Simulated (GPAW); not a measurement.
Worked example: self-consistent single point of SrBi3 (Pm-3m, 4 atoms in the cell) in GPAW

Computed with PBEsol, GPAW PAW datasets PBEsol (made by gpaw-setup) (plane waves; GPAW 25.7.0).

The input file:

```python
from ase import Atoms
from ase.units import GPa
from gpaw import GPAW, PW

atoms = Atoms(['Sr', 'Bi', 'Bi', 'Bi'],
              cell=[[5.049694, 0.000000, 0.000000],
                    [0.000000, 5.049694, 0.000000],
                    [0.000000, 0.000000, 5.049694]],
              scaled_positions=[[0.000000, 0.000000, 0.000000],
                                [0.500000, 0.500000, 0.000000],
                                [0.000000, 0.500000, 0.500000],
                                [0.500000, 0.000000, 0.500000]],
              pbc=True)

calc = GPAW(mode=PW(600),
            xc='PBEsol',
            kpts=(5, 5, 5),
            occupations={'name': 'methfessel-paxton', 'width': 0.1, 'order': 0},
            nbands=-10,
            convergence={'forces': 0.001},
            symmetry={'symmorphic': False, 'tolerance': 0.0005},
            maxiter=120)

atoms.calc = calc

energy = atoms.get_potential_energy()
print('Energy (eV):', round(energy, 6))
forces = atoms.get_forces()
print('Forces (eV/Ang):')
print(forces.round(5))
stress = atoms.get_stress()
print('Stress (GPa, Voigt):', (stress / GPa).round(4))
```

Output, abridged:

```
Input parameters:
  convergence: {forces: 0.001}
  kpts: [5 5 5]
  maxiter: 120
  mode: {ecut: 600.0,
         name: pw}
  nbands: -10
  occupations: {name: methfessel-paxton,
                order: 0,
                width: 0.1}
  symmetry: {symmorphic: False,
             tolerance: 0.0005}
  xc: PBEsol

species:
  Sr:
    name: Strontium
    Z: 38.0
    valence: 10
    core: 28
    charge: 0.0
    file: Sr.PBEsol.gz

    # Using partial waves for Sr as LCAO basis

  Bi:
    name: Bismuth
    Z: 83.0
    valence: 15
    core: 68
    charge: 0.0
    file: Bi.PBEsol.gz

    # Using partial waves for Bi as LCAO basis

Reference energy: -1840526.274328  # eV

Spin-paired calculation

Convergence criteria:
 Maximum [total energy] change in last 3 cyles: 0.0005 eV / valence electron
 Maximum integral of absolute [dens]ity change: 0.0001 electrons / valence electron
 Maximum integral of absolute [eigenst]ate change: 4e-08 eV^2 / valence electron
 Maximum change in the atomic [forces] across last 2 cycles: 0.001 eV/Ang OR
Maximum error relative to the maximum force is below inf
 Maximum number of scf [iter]ations: 120

Symmetries present (total): 48
Symmetries with fractional translations: 0
125 k-points: 5 x 5 x 5 Monkhorst-Pack grid
10 k-points in the irreducible part of the Brillouin zone
       k-points in crystal coordinates                weights
   0:     0.00000000    0.00000000    0.00000000          1/125
   1:     0.20000000    0.00000000    0.00000000          6/125
   2:     0.20000000    0.20000000    0.00000000         12/125
   [... 7 lines left out ...]

Wave functions: Plane wave expansion
  Cutoff energy: 600.000 eV
  Number of coefficients (min, max): 4284, 4337
  Pulay-stress correction: 0.000000 eV/Ang^3 (de/decut=0.000000)

Occupation numbers: Methfessel-Paxton:
  width: 0.1000  # eV
  order: 0

Eigensolver

Densities:
  Coarse grid: 30*30*30 grid
  Fine grid: 60*60*60 grid
  Total Charge: 0.000000

Density mixing:
  Method: separate
  Backend: pulay
  Linear mixing parameter: 0.05
  old densities: 5
  Damping of long wavelength oscillations: 50

Hamiltonian:
  XC and Coulomb potentials evaluated on a 60*60*60 grid
  External potential:
    NoExternalPotential

XC parameters: PBEsol with 2 nearest neighbor stencil

Number of atoms: 4
Number of atomic orbitals: 32
Number of bands in calculation: 37
Number of valence electrons: 55
Bands to converge: occupied

Density initialized from atomic densities
  32 bands from LCAO basis set
  5 bands from random numbers

Atomic positions and initial magnetic moments

Positions:
   0 Sr     0.000000    0.000000    0.000000    ( 0.0000,  0.0000,  0.0000)
   1 Bi     2.524847    2.524847    0.000000    ( 0.0000,  0.0000,  0.0000)
   2 Bi     0.000000    2.524847    2.524847    ( 0.0000,  0.0000,  0.0000)
   3 Bi     2.524847    0.000000    2.524847    ( 0.0000,  0.0000,  0.0000)

Unit cell:
           periodic     x           y           z      points  spacing
  1. axis:    yes    5.049694    0.000000    0.000000    30     0.1683
  2. axis:    yes    0.000000    5.049694    0.000000    30     0.1683
  3. axis:    yes    0.000000    0.000000    5.049694    30     0.1683

  Lengths:   5.049694   5.049694   5.049694
  Angles:   90.000000  90.000000  90.000000

Effective grid spacing dv^(1/3) = 0.1683

     iter     time        total  log10-change:
                         energy   eigst   dens  force
iter:   1 --:--:--   -19.046374
iter:   2 --:--:--   -19.132243   -1.58  -1.70
iter:   3 --:--:--   -19.107551   -2.77  -1.72
iter:   4 --:--:--   -19.125609c  -2.83  -1.87
iter:   5 --:--:--   -19.122584c  -3.65  -2.28
iter:   6 --:--:--   -19.115906c  -3.62  -2.45
iter:   7 --:--:--   -19.115692c  -4.60  -2.88
iter:   8 --:--:--   -19.115743c  -4.52  -2.95
iter:   9 --:--:--   -19.115282c  -5.04  -3.11
iter:  10 --:--:--   -19.115315c  -5.89  -3.19
iter:  11 --:--:--   -19.115404c  -5.34  -3.23
iter:  12 --:--:--   -19.115392c  -7.08  -4.23c
iter:  13 --:--:--   -19.115398c  -7.39  -4.25c
iter:  14 --:--:--   -19.115400c  -8.02c -4.37c
iter:  15 --:--:--   -19.115394c  -7.90c -4.42c -22.62c

Converged after 15 iterations.

Dipole moment: (-0.000000, -0.000000, -0.000000) |e|*Ang

Energy contributions relative to reference atoms: (reference = -1840526.274328)

Kinetic:        +41.995820
Potential:      -36.496735
External:        +0.000000
XC:             -20.005383
Entropy (-ST):   -0.015646
Local:           -4.601273
SIC:             +0.000000
--------------------------
Free energy:    -19.123217
Extrapolated:   -19.115394

Showing only first 2 kpts
 Kpt  Band  Eigenvalues  Occupancy
  0    25      7.35886    0.00000
  0    26      7.35886    0.00000
  0    27      7.35886    0.00000
  0    28      8.38588    0.00000

  1    25      6.28563    2.00000
  1    26      6.77194    1.83716
  1    27      6.77194    1.83716
  1    28      8.24955    0.00000

Fermi level: 6.87062

No gap
No difference between direct/indirect transitions
Energy (eV): -19.115394

Forces in eV/Ang:
  0 Sr    0.00000   -0.00000    0.00000
  1 Bi   -0.00000    0.00000    0.00000
  2 Bi    0.00000   -0.00000    0.00000
  3 Bi   -0.00000    0.00000    0.00000

Stress tensor:
     0.010837    -0.000000     0.000000
    -0.000000     0.010837     0.000000
     0.000000     0.000000     0.010837
Stress (GPa, Voigt): [ 1.7362  1.7362  1.7362  0.      0.     -0.    ]
```

The run converged in 15 iterations. GPAW prints stress with tension positive.

The starting cell comes from a database of computed structures (which also holds hypothetical and non-ambient phases and stackings), without a prior relaxation at this level. Its lattice was rescaled by a random factor within 2.5 % of one. Spin-orbit coupling is off.
